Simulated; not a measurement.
## Step by step: formation energy of InP (Imm2) from the elements

We look at the formation energy of InP (Imm2) from the elements. Reaction: P (black phosphorus) + In (I4/mmm) → InP (Imm2). The sign is products less reactants. The value is per atom of the solid.

InP (Imm2), 4 atoms in the cell, is a hypothetical strained form of zinc-blende InP: lattice held at the given values, atoms relaxed. Conventional cell: a = 3.9952 Å, b = 4.3109 Å, c = 5.6500 Å, α = β = γ = 90.00°.

Method: PAW, neutral cells at 0 K with nuclei at rest, on structures from PBE+D3(BJ). The program runs with its default PAW set. Other levels take these structures. The lattices are those relaxed with PBE+D3(BJ) or held as stated, so at other levels the solids can be strained. The runs are scalar-relativistic, without spin-orbit coupling.

Total energies of the cells in eV, at zero smearing width. They compare only within one column; the weights balance every element.

| cell | atoms | weight | r2SCAN+D4 |
|---|---|---|---|
| InP (Imm2) | 4 | +2 | -12743.80198 |
| P (black phosphorus) | 4 | −1 | -3037.10579 |
| In (I4/mmm) | 1 | −4 | -5611.93356 |

r2SCAN+D4: 2 × (-12743.80198) − (-3037.10579) − 4 × (-5611.93356) = -2.764 eV; dividing by 8 atoms gives -0.35 eV/atom.

What follows from the r2SCAN+D4 value: A formula unit of InP has 2 atoms, so in this strained cell (not the relaxed zinc-blende crystal) it forms with -0.3455 × 2 = -0.691 eV, or -66.7 kJ/mol at 96.485 kJ/mol per eV.
